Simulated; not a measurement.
**WTe2 (1×1) on PtS2 (1×1), started at antiparallel, no shift (PtS2 octahedral (1T); WTe2 trigonal-prismatic (1H), a metastable form; facing Te atop S, which symmetry holds and which is mostly a maximum against sliding; layers strained to one cell)**

Methods: PBE+D3(BJ) (plane waves to 420 eV, PAW); PBE+D3(BJ) with spin-orbit coupling (plane waves to 420 eV, PAW); HSE06 (plane waves to 420 eV, PAW). Geometries and values that name no level are of the first. Values not marked SOC have no spin–orbit coupling. Its k-point mesh 9×9×1, Fermi–Dirac width 0.01 eV. HSE06 ran on meshes of its own (9×9×1); its edges and gaps are taken over the mesh and over extra points off it, mostly where PBE has its edges. A dipole correction is on.

| Item | Result |
|---|---|
| gap between facing atomic planes | 3.69 Å |
| step of the vacuum level across the stack (top less bottom) | -0.20 eV |
| in-plane strain of WTe2 against the same sheet relaxed alone | +0.9 % |
| interaction energy of the frozen layers | -20.2 meV/Å² |
| interaction energy without the D3 term at this geometry | +4.1 meV/Å² |
| PBE gap over the mesh and listed points off it | 0.34 eV, indirect (lowest direct gap 0.68 eV) |
| valence and conduction edges under the vacuum level of the lower face | 4.89 and 4.55 eV |
| HSE06 gap at the same geometry | 0.69 eV |
| PBE+SOC gap at the same geometry | 0.10 eV |
| valence and conduction offsets, upper less lower, from the shift of the potential inside the sheets | +1.49 and +0.76 eV |
| pair of offsets from the separate layers' vacuum levels | +1.68 and +0.96 eV |
| alignment | type II (staggered) |

```yaml
crystal:
  lattice:
    - [3.54132, 0.00000, 0.00000]
    - [-1.77066, 3.06688, 0.00000]
    - [0.00000, 0.00000, 27.18000]
  atoms:
    - { symbol: S, position: [0.66667, 0.33333, 0.31967] }
    - { symbol: Pt, position: [0.00000, 0.00000, 0.36536] }
    - { symbol: S, position: [0.33333, 0.66667, 0.41095] }
    - { symbol: Te, position: [0.33333, 0.66667, 0.54670] }
    - { symbol: W, position: [0.66667, 0.33333, 0.61334] }
    - { symbol: Te, position: [0.33333, 0.66667, 0.67996] }
```
